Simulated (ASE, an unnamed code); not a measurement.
A thermal frame of HfB2 (AlB2 type), cell Hf36B72, begun in the crystal structure [in the CHGNet run: it stayed crystalline; mean temperature 306 K (target 300 K); density 11.00 g/cm³], from MD with the machine-learned potential CHGNet 0.3.0 in ASE at 300 K. These are r2SCAN (plane waves, PAW; the unnamed code) values and carry that method's errors.

```json
{
  "plane_wave_cutoff": "500 eV",
  "k-points": "one point, (1/4, 1/4, 1/4)",
  "Fermi-Dirac width": "0.086 eV",
  "spin": "not polarised; no spin-orbit coupling"
}
```

A check of the k-sampling: on the last frame of the same run a denser mesh moved the PBE forces by 0.064 eV/Å rms, the static pressure by 0.02 GPa and the free energy by 1 meV/atom. CHGNet's forces on these frames are only 0.47 times the DFT ones, so the atoms are displaced more than DFT's own dynamics would at this temperature.

```xyz
108
Lattice="9.4775 0.0000 0.0000 0.0000 10.9458 0.0000 0.0000 0.0000 10.4874" Properties=species:S:1:pos:R:3:forces:R:3 pbc="T T T"
Hf   -0.0736    0.2004    0.0591   2.295  -1.533  -0.362
B     1.7715    0.9785    1.7257  -2.356   1.134   0.062
B    -0.0464    1.9969    1.8504   1.306  -0.799  -1.071
Hf    1.6075    2.7912   -0.0640   0.328   0.903   0.516
B     0.0727    3.7819    1.7490  -0.689  -0.511  -0.247
B     1.5866    4.6111    1.6891   1.119   0.486   0.393
Hf    0.0201    0.1083    3.4437   1.212   0.733   1.080
B     1.5781    1.0379    5.2957   0.666  -0.517  -0.725
B     0.0333    2.0021    5.2398   0.317  -0.830  -0.313
Hf    1.8326    2.8367    3.4614  -3.560  -0.468   0.298
B     0.0278    3.8378    5.2106   0.437  -1.123  -0.005
B     1.6823    4.6068    5.1813  -0.218   0.681   0.577
Hf    0.0257    0.0604    7.0951   0.215   0.596  -0.930
B     1.6408    1.0073    8.7099  -1.027  -0.345   0.406
B     0.0976    1.9362    8.7513  -1.044  -0.189  -0.311
Hf    1.6152    2.7603    6.9885   0.401   1.551  -0.634
B     0.0269    3.7251    8.5314   0.093   0.264   2.064
B     1.6647    4.7504    8.6525   0.153  -1.393   0.208
Hf    0.1253    5.5730   -0.0477  -0.945  -0.487  -0.198
B     1.5530    6.5254    1.8478   0.898  -0.249  -1.413
B     0.0060    7.3772    1.7366   1.121  -0.177   0.369
Hf    1.6150    8.2227   -0.0293   1.034   1.519   0.580
B     0.1368    9.1788    1.7765  -1.605   0.807  -0.310
B     1.5730   10.2453    1.7193   1.307  -1.957   0.183
Hf    0.1051    5.6082    3.5682  -0.637   0.498  -0.986
B     1.7474    6.4713    5.3075  -1.882   0.486  -1.001
B     0.2249    7.4817    5.3059  -1.993  -0.781  -0.280
Hf    1.5863    8.3894    3.4967   1.499  -0.989   0.398
B     0.0507    9.2767    5.3796   0.504  -0.687  -0.703
B     1.6221   10.0883    5.2888   0.354   1.472  -0.365
Hf    0.0444    5.5166    6.9421   0.192   1.261   0.254
B     1.7597    6.5473    8.6121  -1.415  -0.739   1.305
B     0.1573    7.3367    8.7005  -0.992   0.653   0.358
Hf    1.7034    8.3449    7.0170  -0.622   0.335   0.306
B     0.0526    9.2742    8.9750   0.047  -0.763  -2.190
B     1.6077   10.1870    8.8122   0.109  -0.989  -0.743
Hf    3.1610   -0.0016   -0.0961   1.031   1.563   1.716
B     4.6932    0.9654    1.6253   1.755   0.479   0.861
B     3.2429    1.9041    1.7396   0.221  -0.353  -0.654
Hf    4.7999    2.8559   -0.1485  -0.979  -0.851   1.896
B     3.2041    3.6465    1.6422   0.076   1.443   0.604
B     4.7170    4.6552    1.6766   1.035  -0.310   0.620
Hf    3.2897    0.0884    3.4924  -1.364   0.412   0.553
B     4.8740    0.8515    5.1858  -0.978   3.043   0.649
B     3.3147    1.8691    5.2946  -1.107   0.376  -0.900
Hf    4.8587    2.8331    3.5489  -0.985  -0.167  -1.332
B     3.1945    3.6780    5.2155   0.985   0.964   0.514
B     4.7919    4.7380    5.2905  -0.152  -1.327  -0.638
Hf    3.1860    0.1523    6.9394   0.473  -1.679   0.705
B     4.7240    0.9499    8.7260   0.769   0.358   0.007
B     3.1455    1.8115    8.6701   1.256   1.649   0.822
Hf    4.7706    2.7817    7.0313   0.267   0.874  -1.015
B     3.2296    3.7387    8.7032  -0.942   0.269  -0.196
B     4.7763    4.6990    8.6672  -0.083  -0.996   0.638
Hf    3.2341    5.5248    0.0340  -0.923   0.991  -0.959
B     4.7398    6.5183    1.7967   0.475   0.157  -0.619
B     3.2258    7.5779    1.7165  -0.370  -2.165   0.477
Hf    4.8576    8.2882   -0.0232  -0.970   0.414   0.717
B     3.1857    9.3099    1.8038   0.058  -0.785  -0.699
B     4.7779   10.1253    1.8487   0.417  -0.092  -1.191
Hf    3.1798    5.6085    3.3334   0.612  -0.557   2.648
B     4.7137    6.5036    5.3522   1.376   0.290  -1.268
B     3.1956    7.4049    5.2643   1.017   0.484  -0.396
Hf    4.7797    8.3002    3.5610   0.626   0.097  -0.439
B     3.2740    9.2164    5.2325  -1.229   0.132   0.353
B     4.7874   10.1335    5.2881   0.985  -0.725  -0.298
Hf    3.2015    5.6860    6.9371   0.881  -2.671   1.093
B     4.7636    6.4447    8.8124   0.912   0.396  -0.805
B     3.3287    7.4038    8.6661  -0.706   0.711   0.631
Hf    4.9017    8.4012    6.9829  -1.546  -1.525   0.723
B     3.3630    9.2688    8.7195  -2.017  -1.270  -0.114
B     4.8410   10.1356    8.7577   0.051  -0.152  -0.276
Hf    6.3434    0.0387    0.0254   0.149   0.506   0.087
B     7.9236    0.9166    1.7868  -0.298   1.757  -0.473
B     6.3509    1.9425    1.6041  -0.218  -0.862   1.406
Hf    7.8813    2.8628   -0.0373   1.027  -0.164   0.379
B     6.2846    3.6914    1.7060   0.666   1.185   0.109
B     8.0188    4.6832    1.6629  -0.717  -0.675   0.637
Hf    6.4507    0.0856    3.4945  -1.263  -0.030  -0.399
B     8.0035    0.9920    5.1304  -0.545   1.147   1.315
B     6.3254    1.9277    5.2458   1.234  -0.580  -0.205
Hf    7.9324    3.0523    3.4604   0.364  -3.531   0.246
B     6.3744    3.7099    5.2361  -0.506   1.357   0.371
B     7.9596    4.7651    5.1720  -0.235  -0.546   1.024
Hf    6.3899    0.1647    7.0249   0.069  -1.271  -0.485
B     7.9167    1.0074    8.8336   0.033  -0.161  -0.927
B     6.3346    1.8129    8.7842  -0.002   1.371  -0.541
Hf    7.8917    2.7836    6.9381   0.768   0.657   0.567
B     6.3065    3.7243    8.7252   0.716   0.175  -0.167
B     7.9099    4.5585    8.7093   0.447   0.876  -0.219
Hf    6.3072    5.6663    0.0801   1.097  -2.606  -0.682
B     7.9973    6.3531    1.7455  -0.704   2.596   0.173
B     6.3681    7.3947    1.7821   0.299  -0.698   0.272
Hf    8.0014    8.2620    0.0480  -0.705  -0.030  -0.454
B     6.3876    9.1107    1.8224  -0.080   1.427  -0.394
B     7.9845   10.0239    1.7205  -0.411   0.932   0.592
Hf    6.3672    5.5836    3.5169  -0.325   0.407  -0.327
B     7.9126    6.6615    5.2699   1.276  -2.275   0.221
B     6.4198    7.4592    5.3061  -0.838   0.091  -0.221
Hf    8.0314    8.3862    3.5871  -1.072  -1.315  -0.845
B     6.4154    9.2694    5.3477  -0.135  -0.219  -0.934
B     7.9901   10.1615    5.2875  -0.197  -0.112   0.024
Hf    6.3356    5.5784    7.0078   0.825  -0.181  -0.446
B     7.9589    6.3644    8.7184   0.309   0.622   0.415
B     6.4405    7.2370    8.8702  -0.647   1.960  -1.442
Hf    7.8956    8.2812    7.1197   1.920   0.211  -1.188
B     6.4136    9.2176    8.7134  -0.538  -0.336   1.048
B     7.9264   10.0669    8.7661   0.689   0.985   0.469
```

```json
{
 "free energy on this k-sampling (the code's own zero, frozen cores included)": "-577767.9 eV",
 "static pressure (no kinetic part)": "-1.95 GPa",
 "rms_force_component": "0.973 eV/Å",
 "largest_force": "3.60 eV/Å on atom 10"
}
```
